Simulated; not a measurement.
Consider NbN in the rock salt structure (space group Fm-3m, No. 225; a = 4.4220 Å; relaxed with 0.1 eV smearing). Axes: x, y, z lie along the cube axes.

Calculations: plane-wave PAW DFT at the PBE level (unnamed code 420 eV), no SOC, earlier PAW set.

Modification: uniaxial stress, 8 GPa tension along z, with the cell and atoms free to relax against it.

### Question
Predict the new energy relative to the base and mean lateral Poisson ratio.

### Answer
The energy grows by 4.1 meV/atom; the mean lateral Poisson ratio amounts to 0.17.

Load acts through the strain it causes; cell and atoms are relaxed under it. Stability under load was not tested beyond the relaxation. The final runs are not spin-polarised.
